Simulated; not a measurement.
The parent structure is PtS$_{2}$ in the CdI2 type structure (space group P-3m1, No. 164; a = 3.559 Å, c = 4.385 Å, as relaxed with PBEsol-D3(BJ), which makes c much shorter than in the real crystal; layered).

The change: a free-standing slab of 2 layers (6 atoms, 3 a layer) is cut normal to the stacking axis, with 15 Å of vacuum and the in-plane cell relaxed.

Levels (PAW): PBEsol-D3(BJ) (420 eV, no spin-orbit coupling); r2SCAN (500 eV, without spin-orbit coupling).

The geometry is relaxed with PBEsol-D3(BJ).

| Property | Value |
|---|---|
| PBEsol-D3(BJ) smallest direct gap | 1.03 eV |
| PBEsol-D3(BJ) band gap | 0.58 eV |
| PBEsol-D3(BJ) width of the top valence band | 1.69 eV |
| PBEsol-D3(BJ) gap character | indirect, K–Γ (80 % along) → K–Γ (60 % along) |

Problem. Predict the smallest direct gap, band gap, width of the top valence band and gap character from r2SCAN.

Solution. The smallest direct gap increases by 0.20 eV to 1.23 eV; the band gap increases by 0.19 eV, from 0.58 eV to 0.77 eV; the width of the top valence band grows by 0.07 eV to 1.76 eV; the gap character stays indirect, K–Γ (80 % along) → K–Γ (60 % along), with both band edges at the same k-points as with PBEsol-D3(BJ).

Single points use the geometry relaxed with PBEsol-D3(BJ), which pulls the layers too close together; the gaps at both levels depend on that spacing. Spin-orbit coupling, missing from the scalar runs, can matter with Pt. Whether these cells are dynamically stable was not tested. The final runs are not spin-polarised. The zero or small gap of PtS2 can change with the level of theory.
